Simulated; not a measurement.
The parent structure is CdSe in the zinc blende structure (space group F-43m, No. 216; a = 6.0816 Å). Axes: x, y, z lie along the cube axes.

Level of theory: PBEsol (PAW, no SOC).

One thing is altered: the cell is compressed by 2.00 % along z with no lateral relaxation; the atoms relax in the strained cell.

**Question.** Predict the stress tensor and what it implies for the stiffness.

**Answer.** Stress of the strained cell less that of the base (GPa, compression positive):
```
   0.99    0.00    0.00
   0.00    0.99    0.00
   0.00    0.00    1.30
```

Then −Δσ_ii/ε with ε = -0.0200 gives secant stiffness values (nonlinear terms included at this strain): C33 ≈ 65 GPa, C13 ≈ 49 GPa and C23 ≈ 49 GPa.

No phonon test of stability was made.
